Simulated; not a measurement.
The reference is TaSi$_{2}$ (space group P6_222, No. 180).

TaSi₂ has the hexagonal space group P6₂22 (No. 180), Pearson symbol hP9. Conventional cell: a = 4.7588 Å, b = 4.7588 Å, c = 6.5606 Å, α = 90.00°, β = 90.00°, γ = 120.00°. Ta on 3c has 10 Si at 2.599–2.808 Å and 4 Ta at 3.232 Å. Si on 6i has 2 Si at 2.551 Å as its nearest neighbours, and 5 Ta at 2.599–2.808 Å. (Neighbours: up to the widest gap in distance over summed covalent radii, below 1.35, at either atom; cation-cation and far metal-metal contacts left out; the nearest Si–Si contacts are added.)

Level of theory: PBEsol, no SOC.

One change was made to it. Results:

```csv
quantity,base,after
density,9.18 g/cm³,5.74 g/cm³
shortest interatomic distance,2.551 Å,2.558 Å
```

Task: Which of these changes matches the shifts?
A. Ta → Nb
B. Si → As
C. Si → Pb

Result: A, Ta → Nb. For comparison, the density in the other runs: Si → Pb gives 14.62 g/cm³; Si → As gives 11.17 g/cm³.

Stability against distortions was not tested. As relaxed here, TaPb2 and TaAs2 are hypothetical phases, not in the database extracts checked. The final runs are not spin-polarised. An odd electron count without spin: NbSi2, TaSi2, TaPb2 and TaAs2.
